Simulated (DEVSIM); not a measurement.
Structure: Co/ZrO2/p-Si capacitor, at 250 K.

| layer (left to right) | material | thickness (nm) | Na (cm⁻³) |
|---|---|---|---|
| 1 | ZrO2 | 4.50 | - |
| 2 | Si | 550 | 1.1e18 |

Metal gate on the left, work function 5 eV. Fixed charge at the semiconductor interface 0 cm⁻² (in units of +e); no interface traps.

This is a model device: material constants are rounded textbook-type values typed into the input, and sizes, dopings and lifetimes were drawn at random. Values at 300 K; Nc and Nv go as T^1.5, mobilities as T to minus their exponent, the gap by Varshni's rule with the affinity fixed.

```csv
parameter,ZrO2,Si
gap (eV),5.7,1.124
affinity (eV),2.6,4.05
permittivity,25,11.7
Nc (cm⁻³),-,2.86e19
Nv (cm⁻³),-,3.1e19
Varshni α (eV/K),-,0.000473
Varshni β (K),-,636
```

Simulated with DEVSIM: 1D Poisson equation in equilibrium, Boltzmann statistics, complete ionisation; no quantum confinement or tunnelling. Metal contacts follow the ideal Schottky-Mott rule: no Fermi-level pinning, no interface dipoles.

The temperature was swept, all else fixed.

```json
[
 {"temperature (K)": "250", "threshold voltage (band bending 2φF) (V)": "1.01", "minimum of the low-frequency capacitance (μF/cm²)": "0.304", "flat-band voltage (V)": "-0.12"},
 {"temperature (K)": "300", "threshold voltage (band bending 2φF) (V)": "0.99", "minimum of the low-frequency capacitance (μF/cm²)": "0.321", "flat-band voltage (V)": "-0.09"},
 {"temperature (K)": "350", "threshold voltage (band bending 2φF) (V)": "0.96", "minimum of the low-frequency capacitance (μF/cm²)": "0.334", "flat-band voltage (V)": "-0.05"},
 {"temperature (K)": "400", "threshold voltage (band bending 2φF) (V)": "0.93", "minimum of the low-frequency capacitance (μF/cm²)": "0.349", "flat-band voltage (V)": "-0.02"},
 {"temperature (K)": "450", "threshold voltage (band bending 2φF) (V)": "0.91", "minimum of the low-frequency capacitance (μF/cm²)": "0.376", "flat-band voltage (V)": "0.02"},
 {"temperature (K)": "500", "threshold voltage (band bending 2φF) (V)": "0.88", "minimum of the low-frequency capacitance (μF/cm²)": "0.398", "flat-band voltage (V)": "0.06"}
]
```

From the first row to the last the threshold voltage (band bending 2φF) goes from 1.01 to 0.88. From the first row to the last the minimum of the low-frequency capacitance goes from 0.304 to 0.398.
